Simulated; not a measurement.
```xyz
24
Lattice="4.2147 0.0000 0.0000 0.0000 4.2147 0.0000 0.0000 0.0000 37.1736" Properties=species:S:1:pos:R:3 pbc="T T T"
Ga     0.0000     0.0000    -0.1368
Sb     2.1074     0.0000     1.4706
Ga     2.1074     2.1074     3.0674
Sb     0.0000     2.1074     4.6735
Ga     0.0000     0.0000     6.2770
Sb     2.1074     0.0000     7.8820
Ga     2.1074     2.1074     9.4877
Sb     0.0000     2.1074    11.0919
Ga     0.0000     0.0000    12.6994
Sb     2.1074     0.0000    14.3029
Ga     2.1074     2.1074    15.9142
Sb     0.0000     2.1074    17.5002
In     0.0000     0.0000    19.3459
P      2.1074     0.0000    20.8338
In     2.1074     2.1074    22.3339
P      0.0000     2.1074    23.8205
In     0.0000     0.0000    25.3148
P      2.1074     0.0000    26.8018
In     2.1074     2.1074    28.2941
P      0.0000     2.1074    29.7823
In     0.0000     0.0000    31.2736
P      2.1074     0.0000    32.7636
In     2.1074     2.1074    34.2534
P      0.0000     2.1074    35.7595
```

Levels used, each named beside its values: PBE (plane waves to 420 eV, PAW); r2SCAN (plane waves to 500 eV, PAW); HSE06 (plane waves to 420 eV, PAW); HSE06 with spin-orbit coupling (plane waves to 420 eV, PAW). Geometries and values that name no level are of the first. Values not marked SOC have no spin–orbit coupling. Its k-point mesh 7×7×1, Fermi–Dirac width 0.01 eV. HSE06 ran on meshes of its own (4×4×1, 5×5×3, 5×5×4, 4×4×3); its edges and gaps are taken over the mesh and over extra points off it, mostly where PBE has its edges.

**Question.** This cell holds two materials in layers. Name them, and give its gap and band alignment.

**Answer.** A (001) superlattice of 6 double layers of GaSb and 6 of InP (both in the zinc blende type), in-plane lattice that of InP; the cell holds Ga6Sb6In6P6; its two interfaces are unlike, and offsets are their mean. Offsets are the edge of InP less that of GaSb.
```
Quantity                                                                                                                    Result
------------------------------------------------------------------------  --------------------------------------------------------
strain of bulk GaSb held on this lattice, in plane and along the normal                                      -4.09 %, then +3.34 %
PBE gap of the superlattice over the mesh and listed points off it        under 0.05 eV, a closing that PBE's small gaps can cause
HSE06 gap of the superlattice over the mesh and listed points off it                                                       0.32 eV
r2SCAN gap of the superlattice over the mesh and listed points off it                                                under 0.05 eV
HSE06+SOC gap of the superlattice over the mesh and listed points off it                                                   0.17 eV
valence offset with the HSE06 line-up                                                                                     -1.04 eV
conduction offset with the HSE06 line-up                                                                                  -0.49 eV
valence offset (HSE06+SOC)                                                                                                -1.23 eV
conduction offset (HSE06+SOC)                                                                                             -0.48 eV
alignment (HSE06+SOC)                                                                                        type III (broken gap)
```
The alignment compares the edges of the two bulks, GaSb strained; confinement in the thin layers can still leave the superlattice a gap. The call is a narrow one: HSE06 without SOC gives bulk InP a gap of 1.18 eV here, below the measured one, and a wider InP gap would turn the alignment to type II (staggered).
